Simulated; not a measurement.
**beta Ga2O3: the defect Li interstitial**

Method: PBE, PAW (plane waves to 420 eV). A supercell of 120 sites (1×3×2 repeats of a cell of 20 atoms) was used; the energies come from a 2×2×2 shifted sampling of its zone. Site at the start: void with 2O nearest, no. 3. Energies of charged states are corrected for periodic images (point charge plus alignment at distant sites). Dielectric constants: PBE linear response of the host. Host gap at this level: 2.01 eV. Finite-size and sampling errors can reach tenths of an eV here. The semilocal functional narrows the gap, so deep levels can fall outside it. Spin–orbit coupling is left out. Each state is the lowest found from its start.

Formation energies E_f are given with the Fermi level at the valence-band maximum. Chemical conditions: Ga-rich (Δμ(Li) = -1.24 eV, bounded by Li2O (Fm-3m); only phases computed here count, gases as isolated molecules at 0 K); O-rich (Δμ(Li) = -2.82 eV, bounded by Li2O2 (P6_3/mmc); only phases computed here count, gases as isolated molecules at 0 K). Reference phases: Li: bcc Li.

The name describes the start; the neighbours show where the atoms ended.

Charges with a result: +1, 0. Others weren't obtained, and one of them could lie lower, also by skipping a charge.

```tsv
charge	moment (μB)	point group	largest move off a lattice site (Å)	neighbours of the last Li atom of the defect at the end (Å)	image correction with alignment (eV)	E_f, Ga-rich (eV)	E_f, O-rich (eV)
+1	not spin-polarised	C2	0.27	O 1.77, O 1.78, O 1.95, O 1.95, Ga 2.23, Ga 2.23	0.19	-0.99	0.59
0*	quenched	C2	0.27	O 1.78, O 1.78, O 1.95, O 1.95, Ga 2.24, Ga 2.24	–	–	–
```

* At this level the carrier isn't localised at the defect: at charge 0 electrons occupy the conduction band. Such a state is shallow or no state of the defect, and this cell gives it no level.

Point groups are those of the whole cell at tolerances of 0.03 and 0.1 Å ("near" where only the looser one holds); none is given for unsettled states.

Starting moments that weren't kept: charge 0 began with 1 μB and ended with 0.0.

Not the lowest form: the same atoms on another site or from another start ended lower, by 0.49 eV at charge +1.

Flagged in the runs: a host whose relaxation on this sampling wasn't shown to rest, a strain field that reaches the edge of the cell.
